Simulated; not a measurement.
A zone-centre phonon calculation of YPt2 (Fd-3m, 6 atoms in the cell) with the program.

Method of the run: LDA (PW92), PAW files made with PBE (plane waves).

```yaml
crystal:
  lattice:
    - [0.00000, 3.82539, 3.82539]
    - [3.82539, 0.00000, 3.82539]
    - [3.82539, 3.82539, 0.00000]
  atoms:
    - { symbol: Y, position: [0.50000, 0.50000, 0.50000] }
    - { symbol: Y, position: [0.75000, 0.75000, 0.75000] }
    - { symbol: Pt, position: [0.62500, 0.12500, 0.12500] }
    - { symbol: Pt, position: [0.12500, 0.12500, 0.62500] }
    - { symbol: Pt, position: [0.12500, 0.62500, 0.12500] }
    - { symbol: Pt, position: [0.12500, 0.12500, 0.12500] }
```

Reference input (self-consistent single point, DFT, PBEsol, plane waves, PAW files made with PBE): basis.ecutwfc = 30.9 Ry; kpoints.mp_grid.grid = 6 6 6; hamiltonian.xc = pbesol; hamiltonian.pseudopotentials = {kind: paw} (the program's default PAW files); scf.occupations.method = gaussian; scf.occupations.width = 0.0073 Ry. This run's input differs from it in these lines:

Input:
```diff
@@ -18,3 +18,3 @@
 hamiltonian:
-  xc: pbesol
+  xc: lda
   pseudopotentials: { paw: { folder: ./paw }, kind: paw }
@@ -22,6 +22,4 @@
   occupations: { method: gaussian, width: 0.0073 Ry }
-output:
-  forces: true
-  eigenvalues: true
-  stress: true
+phonons:
+  method: dfpt
```

The program printed (abridged):

```
SCF iter   1: F=—  HF=-56502.978603 eV  |F-HF|=—  |Δ(HF+E_count)|=         —  Δρ=2.58e-1  dr2=1.89e2  ethr=3.10e-3  ⟨swp⟩=5.4  Hψ=11632  notcnv=0
all-band conjugate gradients solve this SCF's bands
preconditioner: auto → Kerker (q_TF=auto, 2.650 Å⁻¹)
SCF iter   2: F=—  HF=-56486.844131 eV  |F-HF|=—  |Δ(HF+E_count)|=    1.61e1  Δρ=1.10e-1  dr2=3.68e1  ethr=3.10e-3  ⟨swp⟩=2.9  Hψ=8213  notcnv=0  defer=158
   [... lines left out ...]
SCF iter   9: F=—  HF=-56482.961355 eV  |F-HF|=—  |Δ(HF+E_count)|=   1.76e-6  Δρ=2.05e-6  dr2=5.88e-9  ethr=1.38e-10  ⟨swp⟩=2.5  Hψ=6043  notcnv=0  defer=249
SCF iter  10: F=—  HF=-56482.961355 eV  |F-HF|=—  |Δ(HF+E_count)|=  2.62e-10  Δρ=7.41e-7  dr2=1.81e-9  ethr=6.26e-12  ⟨swp⟩=2.6  Hψ=5463  notcnv=0  defer=249
SCF iter  11: F=—  HF=-56482.961355 eV  |F-HF|=—  |Δ(HF+E_count)|=  3.06e-10  Δρ=1.21e-7  dr2=3.08e-11  ethr=1.92e-12  ⟨swp⟩=2.0  Hψ=4949  notcnv=0  defer=249
SCF iter  12: F=-56482.961355 eV  HF=-56482.961355 eV  |F-HF|=2.18e-11  |Δ(HF+E_count)|=  1.46e-11  Δρ=2.96e-8  dr2=1.26e-12  ethr=1.00e-12  ⟨swp⟩=12.0  Hψ=17670  notcnv=0
SCF 1 converged in 12 iterations: F = -56482.961355 eV  dr2 = 1.26e-12
DFPT response loops at Γ: preconditioner auto → Kerker (q_TF=auto, 2.650 Å⁻¹) (partly filled bands, converged f_vac=0.000) …
Free energy (F): -56482.961355 eV
Internal energy: -56482.953058 eV  (E = F + TS)
E sigma→0 (E₀):  -56482.957207 eV
Entropy (-TS):   -0.008297 eV (-1.383 meV/atom)
Fermi energy:    18.109882 eV
--- Phonons (Γ-DFPT): 2 representative perturbations + reference, on 68 of 216 k-points (Σ response iterations 7) ---
  k mesh reduced under 2 symmetry operations, with k and −k counted as one. Each operation leaves every solved perturbation unchanged …
  ASR residual: 5.691e-5 → 0.000e0 eV/Å²; symmetrization residual: 4.288e-5 eV/Å²
  ASR residual per site (eV/Å²): 2.08e-5 2.08e-5 5.69e-5 5.69e-5 5.69e-5 5.69e-5
  Γ frequencies (cm⁻¹): 0.00 0.00 0.00 31.34 31.34 31.34 82.18 82.18 82.18 126.12 126.12 150.77 150.77 150.77 169.98 169.98 169.98 217.74
  non-analytic LO–TO correction: not included (Born effective charges unavailable; polar crystals: no LO–TO splitting at Γ)
```

The run converged in 12 iterations. 

Summary of the result:
- Free energy E − TS (on the zero of these files) = -56482.9614 eV
- Fermi level (on the code's own zero) = 18.11 eV
- Zone-centre frequencies (cm⁻¹; negative means imaginary) = 0, 0, 0, 31, 31, 31, 82, 82, 82, 126, 126, 151, 151, 151, 170, 170, 170, 218

The starting cell comes from a database of computed structures (which also holds hypothetical and non-ambient phases and stackings), without a prior relaxation at this level. Spin polarisation is off.

Cost on one core of a shared machine: roughly 3 min.
